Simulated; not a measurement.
Consider RbH in the rock salt structure (space group Fm-3m, No. 225; a = 5.926 Å).

Level of theory: PBEsol (plane waves to 420 eV, PAW, without spin-orbit coupling).

One change was made to it. Results:

```csv
quantity,base,after
band gap,2.69 eV,zero
lattice parameter a,5.926 Å,7.288 Å
```

**Question.** Which of these changes matches the shifts?
A) H → Li
B) H → Sn
C) H → Na

**Answer.** B, H → Sn. For comparison, the lattice parameter a in the other runs: H → Na gives 8.104 Å; H → Li gives 7.734 Å.

No phonon test of stability was made. As relaxed here, RbSn, RbNa and RbLi are hypothetical phases, not in the database extracts checked. The final runs are not spin-polarised. An odd electron count without spin: RbSn.

The program is a first-principles code.
